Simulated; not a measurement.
## A computed series for TiC: response to strain

Consider TiC in the rock salt structure (space group Fm-3m, No. 225; a = 4.333 Å; relaxed with 0.1 eV smearing). Axes: x, y, z lie along the cube axes.

Strains are applied to the cell and any free atomic positions relax; under biaxial strain the out-of-plane vector relaxes too.

Level of theory: PBE (PAW; 420 eV plane waves; no spin-orbit coupling).

Candidates:
(a) biaxial strain −0.50 %, plane normal [001], relaxed out of plane
(b) biaxial strain +1.00 %, plane normal [001], relaxed out of plane
(c) biaxial strain +0.50 %, plane normal [001], relaxed out of plane
(d) biaxial strain +2.50 %, plane normal [001], relaxed out of plane
(e) biaxial strain +2.00 %, plane normal [001], relaxed out of plane

Question: Order them by out-of-plane strain, highest first.

Answer: (a) biaxial strain −0.50 %, plane normal [001], relaxed out of plane (+0.24 %), (c) biaxial strain +0.50 %, plane normal [001], relaxed out of plane (-0.23 %), (b) biaxial strain +1.00 %, plane normal [001], relaxed out of plane (-0.46 %), (e) biaxial strain +2.00 %, plane normal [001], relaxed out of plane (-0.90 %), (d) biaxial strain +2.50 %, plane normal [001], relaxed out of plane (-1.11 %)

No phonon test of stability was made. All final runs are without spin polarisation.
